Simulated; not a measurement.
**A computed series for V2O3: pressure series**

Start from V2O3 in the corundum structure (space group R-3c, No. 167; ferromagnetic).

```
V2O3
1.0
    2.38759     1.37848     4.74463
   -2.38759     1.37848     4.74463
    0.00000    -2.75696     4.74463
V O
4 6
Cartesian
  0.00000   0.00000   9.39848
  0.00000   0.00000  11.95235
  0.00000   0.00000   4.83541
  0.00000   0.00000   2.28153
  0.83235  -1.37848   5.93079
 -0.83235   1.37848   8.30310
  1.60997   0.03160   8.30310
 -1.60997  -0.03160   5.93079
  0.77762   1.41008   5.93079
 -0.77762  -1.41008   8.30310
```

Cell and atoms are relaxed at each pressure.

Level of theory: PBEsol, spin-orbit coupling left out, earlier PAW set.

```csv
pressure (GPa),volume per atom (Å³/atom)
-2,9.446
-1,9.407
0,9.369
0.9,9.336
2.1,9.293
4.5,9.208
9,?
15,8.877
30,8.480
```

Fit the third-order Birch–Murnaghan form P(V) = (3B₀/2)[(V₀/V)^(7/3) − (V₀/V)^(5/3)]·[1 + (3/4)(B₀′ − 4)((V₀/V)^(2/3) − 1)] (squares taken in P) to the rows shown and predict the withheld row.

Least squares on the printed values gives V₀ = 9.369 Å³/atom, B₀ = 252 GPa, B₀′ = 3.6; this predicts 9.060 Å³/atom, and the run gives 9.059 Å³/atom, in agreement.

The magnetic state is the one reached from the starting moments; the real material's order can differ, and small cells can't hold many antiferromagnetic ones. Load acts through the strain it causes; cell and atoms are relaxed under it. No phonon test of stability was made. Competing high-pressure phases were not computed. No Hubbard U is applied, and correlation can decide whether such a compound is a metal. The base started in P-1 and relaxed to R-3c at this level.
